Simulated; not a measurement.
A computed series for ZnCu2SnS4: point defects

Start from an 8-atom supercell of ZnCu₂SnS₄ (space group I-4, No. 82; a = 5.468 Å, c = 10.935 Å) at its relaxed geometry.

One neutral defect a cell, atoms relaxed at fixed cell.

Level of theory: PBE (plane waves to 420 eV, PAW, spin-orbit coupling left out), earlier PAW set.

| case | pressure | largest displacement of a host atom from its site in the perfect cell |
|---|---|---|
| perfect supercell | 0.0 GPa | – |
| Cu on a Zn site (antisite) | … | … |
| Al on a Cu site, symmetric start | 6.7 GPa | 0.23 Å |
| Sn on a Cu site (antisite), symmetric start | 16.1 GPa | 0.26 Å |
| Cu on a Sn site (antisite) | -6.6 GPa | 0.13 Å |
| S on a Cu site (antisite), symmetric start | 8.1 GPa | 0.24 Å |

Task: Complete the table.

Result: 
- Cu on a Zn site (antisite), pressure: -2.2 GPa
- Cu on a Zn site (antisite), largest displacement of a host atom from its site in the perfect cell: 0.04 Å

The cell is small, so the values are those of an ordered compound at a high defect concentration; dilute-limit values will differ. The mesh was chosen for an insulator and is coarse for the gapless case. Defects with a symmetric start kept the site's symmetry and may sit on a saddle; the others started slightly shaken. The final runs are not spin-polarised.

The program is a quantum-chemistry and plane-wave code.
